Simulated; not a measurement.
Start of a relaxation of hexagonal WC (0 0 1) on corundum (0 0 1) (film strained to the substrate, started from cuts of the bulks and a machine-learned relaxation; slabs Al12O18 and W12C9, which can lie off the formulas), prepared with a machine-learned potential:

```yaml
crystal:
  lattice:
    - [4.80875, 0.00000, 0.04802]
    - [-2.40438, 4.16450, -0.06117]
    - [-0.54043, 1.15662, 28.25582]
  atoms:
    - { symbol: Al, position: [0.01078, 0.93803, 0.13519] }
    - { symbol: Al, position: [0.68029, 0.28292, 0.08135] }
    - { symbol: Al, position: [0.34459, 0.60675, 0.12556] }
    - { symbol: Al, position: [0.67396, 0.25712, 0.20105] }
    - { symbol: O, position: [0.68975, 0.93480, 0.09471] }
    - { symbol: O, position: [0.32418, 0.27001, 0.09470] }
    - { symbol: O, position: [0.65286, 0.59791, 0.17074] }
    - { symbol: O, position: [0.34135, 0.90677, 0.17074] }
    - { symbol: O, position: [0.03252, 0.28641, 0.17074] }
    - { symbol: O, position: [0.02497, 0.63555, 0.09471] }
    - { symbol: Al, position: [0.66897, 0.23639, 0.29582] }
    - { symbol: Al, position: [0.33975, 0.58666, 0.21839] }
    - { symbol: Al, position: [0.00324, 0.90707, 0.27764] }
    - { symbol: Al, position: [0.33242, 0.55676, 0.35507] }
    - { symbol: O, position: [0.36626, 0.24777, 0.24814] }
    - { symbol: O, position: [0.97762, 0.55208, 0.24813] }
    - { symbol: O, position: [0.30593, 0.89567, 0.32527] }
    - { symbol: O, position: [0.00164, 0.20277, 0.32526] }
    - { symbol: O, position: [0.69457, 0.59141, 0.32527] }
    - { symbol: O, position: [0.67058, 0.94070, 0.24814] }
    - { symbol: Al, position: [0.32731, 0.53640, 0.44792] }
    - { symbol: Al, position: [0.99816, 0.88624, 0.37242] }
    - { symbol: Al, position: [0.66120, 0.20520, 0.43829] }
    - { symbol: Al, position: [0.99144, 0.86015, 0.49235] }
    - { symbol: O, position: [0.01920, 0.54525, 0.40268] }
    - { symbol: O, position: [0.63944, 0.85694, 0.40269] }
    - { symbol: O, position: [0.98216, 0.20831, 0.47879] }
    - { symbol: O, position: [0.64707, 0.50770, 0.47877] }
    - { symbol: O, position: [0.34757, 0.87316, 0.47878] }
    - { symbol: O, position: [0.33087, 0.23670, 0.40269] }
    - { symbol: W, position: [0.25478, 0.52076, 0.63048] }
    - { symbol: W, position: [0.92142, 0.85401, 0.63089] }
    - { symbol: W, position: [0.58810, 0.18748, 0.63048] }
    - { symbol: W, position: [0.24898, 0.49830, 0.73420] }
    - { symbol: W, position: [0.91566, 0.83164, 0.73418] }
    - { symbol: W, position: [0.58231, 0.16496, 0.73420] }
    - { symbol: C, position: [0.58507, 0.50948, 0.68201] }
    - { symbol: C, position: [0.25201, 0.84297, 0.68200] }
    - { symbol: C, position: [0.91850, 0.17640, 0.68200] }
    - { symbol: W, position: [0.24326, 0.47562, 0.83897] }
    - { symbol: W, position: [0.90993, 0.80894, 0.83900] }
    - { symbol: W, position: [0.57659, 0.14228, 0.83899] }
    - { symbol: C, position: [0.57945, 0.48696, 0.78659] }
    - { symbol: C, position: [0.24609, 0.82026, 0.78659] }
    - { symbol: C, position: [0.91279, 0.15360, 0.78659] }
    - { symbol: W, position: [0.23772, 0.45336, 0.94269] }
    - { symbol: W, position: [0.90433, 0.78681, 0.94243] }
    - { symbol: W, position: [0.57105, 0.12018, 0.94227] }
    - { symbol: C, position: [0.57356, 0.46426, 0.89114] }
    - { symbol: C, position: [0.24052, 0.79758, 0.89115] }
    - { symbol: C, position: [0.90721, 0.13123, 0.89114] }
```

The numbers are results of PBE (plane waves to 420 eV, PAW), not measurements. No spin–orbit coupling; the runs are not spin-polarised. Its k-point mesh 6×6×1, Fermi–Dirac width 0.05 eV.

Held fixed: cell quantities a, b, gamma; free forces relaxed under 0.04 eV/Å.

What does it relax into, and how much energy is released?

The energy falls by 4.032 eV, and the end has space group P1.

```yaml
crystal:
  lattice:
    - [4.80842, 0.00107, -0.07412]
    - [-2.40381, 4.16268, 0.14713]
    - [-1.22259, 2.12368, 24.72963]
  atoms:
    - { symbol: Al, position: [0.96568, 0.98618, 0.11262] }
    - { symbol: Al, position: [0.63234, 0.36177, 0.04921] }
    - { symbol: Al, position: [0.29900, 0.66019, 0.10160] }
    - { symbol: Al, position: [0.63235, 0.26916, 0.18814] }
    - { symbol: O, position: [0.64156, 0.00050, 0.06471] }
    - { symbol: O, position: [0.27217, 0.34226, 0.06470] }
    - { symbol: O, position: [0.60954, 0.62675, 0.15267] }
    - { symbol: O, position: [0.29844, 0.93611, 0.15266] }
    - { symbol: O, position: [0.98908, 0.31561, 0.15267] }
    - { symbol: O, position: [0.98328, 0.71162, 0.06471] }
    - { symbol: Al, position: [0.63237, 0.19664, 0.29693] }
    - { symbol: Al, position: [0.29903, 0.58925, 0.20800] }
    - { symbol: Al, position: [0.96568, 0.87717, 0.27611] }
    - { symbol: Al, position: [0.29903, 0.48460, 0.36502] }
    - { symbol: O, position: [0.32665, 0.23401, 0.24192] }
    - { symbol: O, position: [0.93876, 0.53899, 0.24192] }
    - { symbol: O, position: [0.27114, 0.83979, 0.33051] }
    - { symbol: O, position: [0.96682, 0.14750, 0.33051] }
    - { symbol: O, position: [0.65911, 0.53546, 0.33051] }
    - { symbol: O, position: [0.63163, 0.92690, 0.24192] }
    - { symbol: Al, position: [0.29901, 0.41371, 0.47129] }
    - { symbol: Al, position: [0.96569, 0.80465, 0.38490] }
    - { symbol: Al, position: [0.63234, 0.08764, 0.46038] }
    - { symbol: Al, position: [0.96570, 0.71176, 0.52424] }
    - { symbol: O, position: [0.98848, 0.44700, 0.41973] }
    - { symbol: O, position: [0.60845, 0.75862, 0.41973] }
    - { symbol: O, position: [0.95642, 0.07303, 0.50777] }
    - { symbol: O, position: [0.61538, 0.36319, 0.50776] }
    - { symbol: O, position: [0.32526, 0.73196, 0.50777] }
    - { symbol: O, position: [0.30010, 0.13863, 0.41974] }
    - { symbol: W, position: [0.30113, 0.65411, 0.61119] }
    - { symbol: W, position: [0.96539, 0.98896, 0.61119] }
    - { symbol: W, position: [0.63058, 0.31819, 0.61119] }
    - { symbol: W, position: [0.29939, 0.57587, 0.72805] }
    - { symbol: W, position: [0.96566, 0.90953, 0.72806] }
    - { symbol: W, position: [0.63200, 0.24216, 0.72806] }
    - { symbol: C, position: [0.63544, 0.61523, 0.66849] }
    - { symbol: C, position: [0.29562, 0.94583, 0.66852] }
    - { symbol: C, position: [0.96592, 0.28555, 0.66853] }
    - { symbol: W, position: [0.29945, 0.49723, 0.84607] }
    - { symbol: W, position: [0.96532, 0.83008, 0.84608] }
    - { symbol: W, position: [0.63237, 0.16425, 0.84608] }
    - { symbol: C, position: [0.63272, 0.53640, 0.78715] }
    - { symbol: C, position: [0.29860, 0.86939, 0.78718] }
    - { symbol: C, position: [0.96575, 0.20353, 0.78719] }
    - { symbol: W, position: [0.29062, 0.41877, 0.96309] }
    - { symbol: W, position: [0.97361, 0.76091, 0.96307] }
    - { symbol: W, position: [0.63282, 0.07795, 0.96307] }
    - { symbol: C, position: [0.63242, 0.45681, 0.90663] }
    - { symbol: C, position: [0.29900, 0.79090, 0.90539] }
    - { symbol: C, position: [0.96574, 0.12441, 0.90533] }
```
